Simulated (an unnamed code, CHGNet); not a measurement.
## C axis length of Hg (R-3m, No. 166, 1 atoms in the cell) at several levels of theory

The order uses no measured value. All four levels relax the cell far from the published one of α-mercury that they start from: c comes out much shorter and a much longer. The c axis is that of the conventional hexagonal cell, which holds 3 atoms; the primitive rhombohedral cell holds 1.

**Question.** Put these levels in order of the c axis length that they give for Hg (R-3m, No. 166, 1 atoms in the cell), smallest first: CHGNet-r²SCAN, PBE (unnamed code), rVV10 (unnamed code), r²SCAN (unnamed code).

**Answer.** CHGNet-r²SCAN (5.668 Å), rVV10 (5.819 Å), PBE (5.863 Å), r²SCAN (6.000 Å)

Density-functional levels without +SOC have no spin–orbit coupling. CHGNet-r²SCAN, r²SCAN, PBE, rVV10: the relaxation could not lower the start's symmetry, so the cell can be a saddle point above a distorted one. Cutoffs differ between the levels. The unnamed code's density-functional and Hartree–Fock values are scalar-relativistic unless marked +SOC, with PAW data made under PBE.

Machine-learned potentials (CHGNet-r²SCAN) are trained on DFT data: a solid inside that data is no test of them.
